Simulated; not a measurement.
A geometry from early in the relaxation of a constructed model of the (111) surface of fcc Al, a layer of Os in place of the second plane (bottom of the slab: a bare face, its two planes held).

```xyz
6
Lattice="2.8581 0.0000 0.0000 -1.4290 2.4752 0.0000 0.0000 0.0000 28.0000" Properties=species:S:1:pos:R:3 pbc="T T T"
Al     0.0000     1.6501     8.0279
Al     1.4290     0.8251    10.3616
Al     0.0000     0.0000    12.6952
Al     0.0000     1.6501    15.0288
Os     1.4290     0.8251    17.5004
Al     0.0000     0.0000    19.9721
```

Set-up: 6 atoms, 11.9 Å thick at the start with caps and adatoms (thin: gaps and levels are the slab's own); mesh 15x15x1; 0.1 eV smearing; dipole correction on; one frame; symmetry of the start imposed; no spin, no spin-orbit, no U.

Question: Which of the free atoms feel forces over three tenths of the largest in PBE run with an electronic-structure code, and what are they? Held atoms (counted from 1): 1, 2.

Answer: 

| atom | Fx (eV/Å) | Fy | Fz |
|---|---|---|---|
| Al4 | 0.00 | 0.00 | 1.54 |
| Al6 | 0.00 | 0.00 | -1.42 |
